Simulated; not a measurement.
Start of a relaxation of (Ga,In)(As,P) alloy cell Ga13In3As12P4 (zinc blende start), prepared with a machine-learned potential:

```xyz
32
Lattice="-5.7730 5.7730 5.7730 5.7737 -5.7728 5.7734 5.7729 5.7727 -5.7728" Properties=species:S:1:pos:R:3 pbc="T T T"
Ga     5.7905     2.9177    -2.9055
Ga     5.7654     0.0178     0.0681
Ga     5.7867    -2.8664     2.9857
Ga     2.8591     5.7718    -2.7959
Ga    -0.0714     0.0283    -0.0720
In     2.8880     2.9865    -0.0279
Ga     2.9125    -0.0363     2.9136
Ga     5.7542     2.9263     2.8346
Ga     2.9267    -2.9486     5.7094
Ga     0.0471     5.7318    -0.0949
In    -0.0956     2.8191     2.9461
In     2.9947     5.8178     2.8890
Ga    -0.0695     0.0133     5.7686
Ga     2.9147     2.8466     5.8203
Ga    -2.9272     5.7688     2.8718
Ga    -2.8350     2.8428     5.7099
As     1.4288    -1.4482     4.3570
As     7.2426     1.4532     1.4670
P      1.3792     4.4001    -1.5253
P     -1.5470     1.3269     4.4218
As     1.4460     1.3145     1.4238
P      4.4831     4.3489     1.4292
As     4.3415     1.4562     4.3056
As    -4.3368     4.3201     4.3277
As    -1.5065     4.3870     1.3568
As     1.3998     7.2650     1.3679
As     1.4646     4.3336     4.4555
P      4.4212    -4.2363     4.3924
As     1.3973     1.4516     7.2350
As     4.3080     4.3599    -4.3074
As     4.3877     1.3914    -1.5050
As     4.3320    -1.4867     1.4611
```

These are PBE (plane waves to 420 eV, PAW) values and carry that method's errors. Spin–orbit coupling is left out. Its k-point mesh 3×3×3, Fermi–Dirac width 0.01 eV.

Held fixed: nothing of the cell; free forces relaxed under 0.03 eV/Å.

Question: What does it relax into, and how much energy is released?

Answer: The energy falls by 0.117 eV, and the end has space group P1.

```xyz
32
Lattice="-5.7642 5.7638 5.7658 5.7673 -5.7646 5.7697 5.7667 5.7671 -5.7666" Properties=species:S:1:pos:R:3 pbc="T T T"
Ga     5.7752     2.9020    -2.9233
Ga     5.7795    -0.0040     0.0552
Ga     5.7784    -2.8458     2.9522
Ga     2.8403     5.7663    -2.8185
Ga    -0.0279     0.0043    -0.0277
In     2.9051     2.9356    -0.0352
Ga     2.8898    -0.0504     2.8936
Ga     5.7846     2.9170     2.8433
Ga     2.9104    -2.9018     5.7320
Ga    -0.0073     5.7821    -0.0976
In    -0.0874     2.8173     2.9480
In     2.9804     5.8174     2.9070
Ga    -0.0317    -0.0073     5.7833
Ga     2.8988     2.8591     5.8279
Ga    -2.9038     5.7646     2.8446
Ga    -2.8745     2.8521     5.7314
As     1.4302    -1.4583     4.3298
As     7.2382     1.4559     1.4519
P      1.3738     4.4001    -1.4996
P     -1.5497     1.3203     4.4301
As     1.4459     1.3151     1.4426
P      4.4656     4.3344     1.4436
As     4.3077     1.4761     4.2788
As    -4.3175     4.3243     4.3057
As    -1.4939     4.3848     1.3483
As     1.3906     7.2507     1.3536
As     1.4666     4.3122     4.4603
P      4.4320    -4.2244     4.4082
As     1.4064     1.4549     7.2352
As     4.3000     4.3537    -4.3002
As     4.4085     1.3667    -1.5286
As     4.3232    -1.4795     1.4509
```
